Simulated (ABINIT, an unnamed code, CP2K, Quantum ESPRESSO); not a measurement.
LuN (Fm-3m, 2 atoms in the cell) computed with different codes at matched settings

Self-consistent single point.

```
CELL_PARAMETERS angstrom
      0.00000     2.39079     2.39079
      2.39079     0.00000     2.39079
      2.39079     2.39079     0.00000
ATOMIC_POSITIONS crystal
  Lu 0.00000 0.00000 0.00000
  N  0.50000 0.50000 0.50000
```

All programs got the same cell, k-point mesh and kind of occupations (in the unnamed code's words: kpoints.mp_grid.grid = 8 8 8; scf.occupations.method = fermi_dirac; scf.occupations.width = 0.05 eV); potentials, basis and cutoffs are each program's usual ones.

```csv
code,model,pressure (GPa),k-points,cutoff
ABINIT,"LDA (PW92), PAW (JTH v2.0 LDA PAW)",-10.79,29,26 Ha
Quantum ESPRESSO,"LDA (PZ), PSlibrary PAW (LDA) pseudopotentials",-16.57,29,50 Ry
CP2K,"LDA (Pade form), GPW, DZVP-MOLOPT-SR-GTH basis, GTH-PADE potentials (GTH_POTENTIALS)",-14.29,260,grid 500 Ry
unnamed code,"LDA (PW92), PAW files made with PBE",-13.75,29,default
```

No clean gap comes from ABINIT, Quantum ESPRESSO, CP2K and the unnamed code: levels at the Fermi energy touch, overlap or are partly filled at this smearing.

The spread over the programs that give each value: pressure within 5.78 GPa.

The starting cell comes from a database of computed structures (which also holds hypothetical and non-ambient phases and stackings), without a prior relaxation at this level. Its lattice was rescaled by a random factor within 2.5 % of one. On the unnamed code's run: Spin-orbit coupling is off. In the base run, with a pressure of about -13 GPa the cell is away from its equilibrium volume at this level. The run gives no clean gap (levels at the Fermi energy touch, overlap or are partly filled at this smearing), which alone does not show that the compound is a metal.

Q: Why do the programs differ, and what cannot be compared?

A: Differences of this kind can come from the potentials, where these differ, and from what each basis and cutoff leave unconverged. The valence holds different numbers of electrons (ABINIT 30, Quantum ESPRESSO 16, CP2K 30, the unnamed code 30). The zero of total energies and Fermi levels follows the potentials and each program's conventions, so they are not compared here. CP2K uses small atom-centred bases, whose incompleteness enters pressures, forces and empty levels differently from a plane-wave cutoff. The unnamed code's pressure is given at a fixed set of plane waves, as the other plane-wave codes print theirs; with its correction for the finite basis it is -13.46 GPa (the shift of 0.29 GPa shows how far the cutoff is from converged). The same LDA comes in different parametrisations, which differ slightly. The programs reduce the same mesh by symmetry to different extents, which changes the work and not the result.

Left out of this page: GPAW, Elk and FLEUR (not drawn, or without a comparable value).

Keys are those of the unnamed code.
